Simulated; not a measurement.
# ZnF2, response to strain

The parent structure is ZnF$_{2}$ in the rutile structure (space group P4_2/mnm, No. 136).

```yaml
crystal:
  lattice:
    - [4.71731, 0.00000, 0.00000]
    - [0.00000, 4.71731, 0.00000]
    - [0.00000, 0.00000, 3.12851]
  atoms:
    - { symbol: Zn, position: [0.00000, 0.00000, 0.00000] }
    - { symbol: Zn, position: [0.50000, 0.50000, 0.50000] }
    - { symbol: F, position: [0.30383, 0.30383, 0.00000] }
    - { symbol: F, position: [0.80383, 0.19617, 0.50000] }
    - { symbol: F, position: [0.19617, 0.80383, 0.50000] }
    - { symbol: F, position: [0.69617, 0.69617, 0.00000] }
```

Cartesian axes are those of the cell as printed.

Strains are applied to the cell and any free atomic positions relax; under biaxial strain the out-of-plane vector relaxes too.

Method: PBEsol, PAW, cutoff 420 eV, no spin-orbit coupling.

Notes on the quantities. pressure: mean of the normal stresses, compression positive.

```csv
case,pressure,volume per atom,electron mass
base,0.00 GPa,11.60 Å³,"0.40 mₑ along c, 0.44 mₑ across (at Γ)"
"biaxial strain −3.00 %, plane normal [001], relaxed out of plane",2.85 GPa,11.26 Å³,"0.40 mₑ out of plane, 0.43 mₑ in plane (at Γ)"
"biaxial strain −2.40 %, plane normal [001], relaxed out of plane",2.26 GPa,11.32 Å³,"0.40 mₑ out of plane, 0.43 mₑ in plane (at Γ)"
"biaxial strain −1.80 %, plane normal [001], relaxed out of plane",1.67 GPa,11.39 Å³,"0.40 mₑ out of plane, 0.44 mₑ in plane (at Γ)"
"biaxial strain −1.20 %, plane normal [001], relaxed out of plane",[?],[?],"0.40 mₑ out of plane, 0.44 mₑ in plane (at Γ)"
"biaxial strain −0.60 %, plane normal [001], relaxed out of plane",0.55 GPa,11.53 Å³,"0.40 mₑ out of plane, 0.44 mₑ in plane (at Γ)"
```

Problem. Some entries are withheld; estimate them.

Solution. 
- biaxial strain −1.20 %, plane normal [001], relaxed out of plane, pressure: 1.11 GPa
- biaxial strain −1.20 %, plane normal [001], relaxed out of plane, volume per atom: 11.46 Å³

The levels and masses belong to the bands next to the band gap. Masses are band curvatures over ±0.01 Å⁻¹ around the edge. Stability against distortions was not tested.
